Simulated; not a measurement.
**ZnSiP2: tensor shear ε_xz = +1.20 %**

The reference is ZnSiP₂ in the chalcopyrite structure (space group I-42d, No. 122; a = 5.4185 Å, c = 10.5397 Å). Axes: x, y, z lie along a, b, c of the conventional cell.

One thing is altered: tensor shear ε_xz = +1.20 % (engineering shear γ = 0.0240); the atoms relax in the strained cell.

Level of theory: PBE (PAW, no spin-orbit coupling). Γ-centred 9×9×9 mesh, Fermi–Dirac width 0.05 eV.

| quantity | base | changed | shift |
|---|---|---|---|
| volume per atom | 19.34 Å³ | 19.34 Å³ | 0.00 Å³ |
| space group | I-42d (No. 122) | C2 (No. 5) | – |
| shortest interatomic distance | 4.293 bohr | 4.277 bohr | -0.016 bohr |
| energy relative to the base (free energy F) | 0 meV/atom | +2.4 meV/atom | +2.4 meV/atom |
| pressure (mean of the normal stresses, compression positive) | 0.00 GPa | 0.02 GPa | +0.015 GPa |
| band gap | 1.36 eV | 1.30 eV | -0.055 eV |
| gap character | direct at Γ | direct at Γ | – |
| electron mass | 1.5 mₑ along c, 0.26 mₑ across (at Γ) | 1.5 mₑ along z, 0.26 mₑ across (at Γ) | – |
| valence-band top at Γ (three highest levels, from the VBM) | 0.00, -0.13, -0.13 eV | 0.00, -0.19, -0.23 eV | – |
| stress (xx, yy, zz, yz, xz, xy; compression positive) | – | (0.03, 0.00, 0.02, 0.00, -1.67, 0.00) GPa | – |

Masses are band curvatures over ±0.01 Å⁻¹ around the edge. Stability against distortions was not tested. k-point labels follow each cell's own Brillouin zone.
